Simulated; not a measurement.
# PtS2: uniaxial strain ε_zz = −2.00 %

Start from PtS₂ in the CdI2 type structure (space group P-3m1, No. 164; a = 3.560 Å, c = 4.382 Å; layered; relaxed with 0.1 eV smearing). Axes: x lies along a and z along c of the hexagonal cell.

Perturbation: the cell is compressed by 2.00 % along z with no lateral relaxation, atoms relaxed at fixed cell.

All numbers come from PBEsol-D3(BJ)/PAW, without spin-orbit coupling. Γ-centred 19×19×13 mesh, Fermi–Dirac width 0.1 eV.

```tsv
quantity	base	changed	shift
volume per atom	16.03 Å³	15.71 Å³	-0.32 Å³
space group	P-3m1 (No. 164)	P-3m1 (No. 164)	–
energy relative to the base (free energy F)	0 meV/atom	+1.9 meV/atom	+1.9 meV/atom
band gap	zero	zero	–
stress (xx, yy, zz, yz, xz, xy; compression positive)	–	(1.1, 1.1, 1.9, 0.0, 0.0, 0.0) GPa	–
```

No phonon test of stability was made. All final runs are without spin polarisation. This level binds the layers too strongly: the relaxed c is far shorter than that of real PtS2, which is a semiconductor. The zero gap and the response along z belong to this contracted cell and can change with the level of theory.
